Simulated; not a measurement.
Arrangements of (Si,Ge,C) (diamond start, 32 atoms, Si 0.375, Ge 0.500, C 0.125; order 0 is random, negative favours unlike neighbours; against end members of that type):

A. P1 cell, first-shell order 0.00
B. P1 cell, first-shell order +0.32
C. P1 cell, first-shell order +0.13

Level of theory: PBE (plane waves to 420 eV, PAW). Scalar-relativistic, without spin–orbit coupling; PBE gaps are too small against experiment.

Question: Order them by mixing enthalpy, lowest first.

Answer: A (210 meV/site), C (215 meV/site), B (276 meV/site)
